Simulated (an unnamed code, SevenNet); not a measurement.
For CsICl₂ (R-3m, No. 166; start mp-22990), the machine-learned potential SevenNet-l3i5 (trained on PBE and PBE+U data) gives:

| Item | Value |
|---|---|
| lattice constant a | 6.611 Å |
| c axis length | 12.347 Å |

Problem. What does PBEsol (unnamed code, PAW) give for the same quantities?

Solution. 
- lattice constant a: 6.219 Å (decreases by 5.9 %)
- lattice parameter c: 12.322 Å (decreases by 0.2 %)

Changes are worked out from the printed values.

Unless a cell is named, each level is at its own relaxed cell (SevenNet-l3i5 38.94, PBEsol 34.39 Å³/atom).

Caveats: the relaxation could not lower the start's symmetry, so the cell can be a saddle point above a distorted one (SevenNet-l3i5, PBEsol). The unnamed code's density-functional and Hartree–Fock values are scalar-relativistic unless marked +SOC, with PAW data made under PBE.

A start named mp-… is a Materials Project structure, which can be a computed phase never made.
